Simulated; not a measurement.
Where the default PAW files enter, the runs use the earlier of the program's two default sets.

Given:

```xyz
6
Lattice="2.9592 0.0000 0.0000 0.0000 6.5052 0.0000 0.0000 3.2526 3.2526" Properties=species:S:1:pos:R:3 pbc="T T T"
Ti     0.0000     3.2526     0.0000
Ti     1.4796     0.0000     0.0000
O      1.4796     3.2526     1.2729
O      1.4796     6.5052     1.9796
O      0.0000     1.2729     0.0000
O      0.0000     5.2322     0.0000
```

Space group of this cell: P4_2/mnm, rutile. The cell is taken as given; by r2SCAN its mean pressure is -0.8 GPa.

Level of theory: r2SCAN (plane waves, PAW).

The current runs along the normal of the first two printed vectors; no spin-orbit coupling. Scaled by the factor s: both lengths across the current (ions clamped). Meshes 10×10×10 and 10×6 across the current in all rows.

```csv
s,mean pressure (GPa),band gap (eV)
0.98,10.7,?
1.00,-0.8,2.20
1.02,-10.2,2.08
```

Task: Take the slope of the band gap against ln s from the two given rows, extrapolate to s = 0.98, and say what the run there gives.

Result: Slope = (2.08 − 2.20) / ln 1.02 = -6.06 eV. The line gives 2.20 + (-6.06) × ln 0.98 = 2.32 eV. The run gives 2.33 eV, which agrees with the line within the rounding of the printed gaps.
